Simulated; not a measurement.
For a hypothetical form of Ge (Fd-3m, No. 227, 4 atoms in the primitive cell; start COD 1563565), not the diamond structure of ordinary germanium but a pyrochlore lattice of corner-sharing Ge₄ tetrahedra, PBE (PAW) gives:

- lattice constant a (conventional cubic cell): 7.617 Å
- bulk modulus B0: 41.8 GPa
- cohesive energy: 3.15 eV/atom

Question: What does r²SCAN (PAW) give for the same quantities?

Answer: 
- lattice constant a: 7.491 Å (falls by 1.7 %)
- bulk modulus: 49.0 GPa (rises by 17 %)
- cohesive energy: 3.15 eV/atom (is nearly the same)

Changes are worked out from the printed values.

Unless a cell is named, each level is at its own relaxed cell (PBE 27.62, r²SCAN 26.28 Å³/atom).

Caveats: the bulk modulus is −V dP/dV from two relaxed cells at ±2 % in volume (PBE, r²SCAN); the relaxation could not lower the start's symmetry, so the cell can be a saddle point above a distorted one (PBE, r²SCAN). The program's density-functional and Hartree–Fock values are scalar-relativistic unless marked +SOC, with PAW data made under PBE.
